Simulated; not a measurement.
V_Ir+V_Ir in fcc Ir (start: the Ir site; Ir 2.74 Å away; 32-site cell, 6×6×6 shifted sampling), charge 0. Level of theory: PBE, PAW (plane waves to 420 eV).

```yaml
total_energy_of_the_defect_cell: -358055.6002 eV
total_energy_of_the_perfect_cell: -381929.8473 eV
"μ(Ir) in fcc Ir, atoms added −2": -11935.3056 eV
"Δμ(Ir), host crystal and elements as references": 0.000 eV
```

Question: Work out the formation energy.

Answer: E_f = E(defect) − E(perfect) − Σ n μ = 23874.247 − (23870.611) = 3.64 eV.
